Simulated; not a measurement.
O on the N site in metastable rock-salt NbN (start: the N site; 64-site cell, 4×4×4 shifted sampling), Nb-rich (Δμ(N) = -1.91 eV, Δμ(O) = -3.71 eV, bounded by Nb2O5 (C2/c); only phases computed here count, gases as isolated molecules at 0 K). Level of theory: PBE, PAW (plane waves to 420 eV). In charge state 0 (not spin-polarised) the formation energy is 0.65 eV. The crystal has 4.63 × 10^22 N sites per cm³.

### Question
Estimate the equilibrium concentration at 1300 K in the dilute limit, leaving out vibrational entropy and degeneracy.

### Answer
kT = 0.1120 eV; c = N exp(−E_f / kT) = 4.63 × 10^22 × exp(−5.8) ≈ 1 × 10^20 cm^-3. An error of 0.2 eV in E_f moves this by a factor of 6.
